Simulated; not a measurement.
Starting geometry of a relaxation of a model of amorphous Si26O36C8, as a machine-learned potential (CHGNet) left it. It is a model cell: composition and starting density were chosen by hand, and all elements were melted together.

```
CELL_PARAMETERS angstrom
      9.95673     0.00000     0.00000
      0.00000     9.95673     0.00000
      0.00000     0.00000     9.95673
ATOMIC_POSITIONS crystal
  Si 0.66806 0.24587 0.34039
  Si 0.27013 0.39520 0.22339
  Si 0.86280 0.18297 0.58021
  Si 0.89874 0.63885 0.58355
  Si 0.67131 0.47561 0.95617
  Si 0.70962 0.50387 0.62051
  Si 0.69064 0.78222 0.25354
  Si 0.91953 0.24592 0.16383
  Si 0.56849 0.82698 0.50945
  Si 0.20397 0.01053 0.53097
  Si 0.42819 0.11210 0.21470
  Si 0.53827 0.50644 0.21726
  Si 0.88174 0.68921 0.34764
  Si 0.25129 0.95841 0.21447
  Si 0.71940 0.81843 0.75188
  Si 0.29201 0.03186 0.81269
  Si 0.35539 0.73731 0.87358
  Si 0.14182 0.31715 0.52610
  Si 0.91075 0.56439 0.13921
  Si 0.16657 0.55556 0.98627
  Si 0.04532 0.03600 0.99916
  Si 0.91372 0.94614 0.55182
  Si 0.40201 0.30757 0.73704
  Si 0.76801 0.90667 0.96589
  Si 0.16832 0.54668 0.74590
  Si 0.79262 0.18945 0.89624
  O  0.29270 0.66400 0.73988
  O  0.78480 0.56490 0.03562
  O  0.73280 0.22802 0.48980
  O  0.83428 0.20094 0.74226
  O  0.06522 0.96571 0.61057
  O  0.58660 0.65935 0.23318
  O  0.21007 0.17232 0.49944
  O  0.90605 0.96210 0.28644
  O  0.94018 0.40419 0.17297
  O  0.12212 0.54010 0.38212
  O  0.20594 0.42285 0.07439
  O  0.72194 0.32007 0.95312
  O  0.63221 0.88667 0.36903
  O  0.13736 0.05214 0.86611
  O  0.98220 0.29351 0.55354
  O  0.04405 0.60646 0.65810
  O  0.70600 0.05901 0.93704
  O  0.28646 0.67090 0.00627
  O  0.05423 0.17293 0.23104
  O  0.86563 0.80231 0.65811
  O  0.69984 0.85767 0.10552
  O  0.54057 0.14567 0.33405
  O  0.54261 0.46473 0.05815
  O  0.31125 0.99532 0.65525
  O  0.35379 0.90061 0.88947
  O  0.77950 0.19725 0.22729
  O  0.93300 0.91997 0.97587
  O  0.51725 0.70469 0.89570
  O  0.21208 0.39560 0.66278
  O  0.03591 0.62759 0.05646
  O  0.63058 0.40202 0.30706
  O  0.38404 0.50490 0.26424
  O  0.62494 0.90657 0.64169
  O  0.34514 0.25312 0.20316
  O  0.93413 0.18566 0.00114
  O  0.36865 0.17611 0.83937
  C  0.31064 0.80178 0.43139
  C  0.65634 0.54153 0.78906
  C  0.11581 0.06930 0.16267
  C  0.16286 0.42224 0.37443
  C  0.61069 0.67485 0.80091
  C  0.22734 0.90052 0.38882
  C  0.41316 0.74349 0.48064
  C  0.92831 0.87938 0.37415
```

Calculation: PBE, scalar-relativistic without spin-orbit coupling (plane waves to 420 eV, PAW). Sampling: the zone centre alone; Fermi-Dirac width 0.02 eV; no spin polarisation. The cell may change its volume and shape.

Neighbours within Si-Si 2.60 Å, Si-O 1.90 Å, Si-C 2.19 Å, O-O 1.58 Å, O-C 1.56 Å, C-C 1.78 Å count as bonded. Two cations that share two anions don't count as bonded, nor two that share one unless they lie closer than Si-Si 2.38 Å, Si-C 2.00 Å, C-C 1.63 Å.

Q: What does the relaxation do?

A: The energy falls by 135 meV/atom in 58 steps, and the largest force component goes from 2.53 to 0.014 eV/Å. Self-consistency was reached. The volume changes by +11.0 %, to 1095.7 Å³ (the energy change holds a step of up to some meV/atom where a fresh plane-wave basis is taken at the new cell). Stress components of up to 0.1 GPa stay. Mean coordination at one set of cut-offs (metal atoms count anions alone where O, N, F or Cl are present): Si 3.69 to 3.88, O 2.00 to 1.94, C 2.75 to 2.88. A later run seeded with moments lost them.

Q: Which 6 atoms move most, and how (Å, apart from the cell's own change and a common shift)?

A: 
| atom | dx | dy | dz |
|---|---|---|---|
| Si23 | 0.62 | -1.71 | 2.52 |
| C68 | 0.95 | 1.02 | -0.28 |
| Si6 | -0.07 | 1.33 | 0.13 |
| O31 | 0.34 | 0.26 | -1.11 |
| C63 | 0.68 | 0.88 | -0.23 |
| O62 | -0.40 | -0.61 | 0.71 |
